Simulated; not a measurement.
**WC with two functionals, uniaxial stress, 2 GPa tension along x**

Take WC (space group P-6m2, No. 187; a = 2.923 Å, c = 2.846 Å; relaxed with 0.1 eV smearing) as the base. Axes: x lies along a and z along c of the hexagonal cell.

(Cell as relaxed with PBE.)

Levels (PAW, earlier PAW set): PBE (420 eV, spin-orbit coupling left out); r2SCAN (500 eV, no spin-orbit coupling).

Each level relaxes its own structure.

```tsv
base	PBE	r2SCAN
volume per atom	10.53 Å³	10.42 Å³
lattice parameter a	5.523 bohr	5.505 bohr
band gap	zero	zero
```

Perturbation: uniaxial stress, 2 GPa tension along x; all other stress components relax to zero.

```csv
quantity,PBE,r2SCAN
mean lateral Poisson ratio,0.21,___
secant Young's modulus along x,600 GPa,___
shortest interatomic distance,4.170 bohr,___
```

Problem. Predict the r2SCAN column.

Solution. 
- mean lateral Poisson ratio, r2SCAN: 0.21
- secant Young's modulus along x, r2SCAN: 640 GPa
- shortest interatomic distance, r2SCAN: 4.156 bohr

PBE's secant Young's modulus along x lies 35.0 GPa below r2SCAN's; PBE's shortest interatomic distance lies 0.014 bohr above r2SCAN's (0.3 %); the two agree on the mean lateral Poisson ratio. Neither level is exact; r2SCAN is the comparison here, not a measurement.

Load acts through the strain it causes; cell and atoms are relaxed under it. Stability under load was not tested beyond the relaxation. All final runs are without spin polarisation.
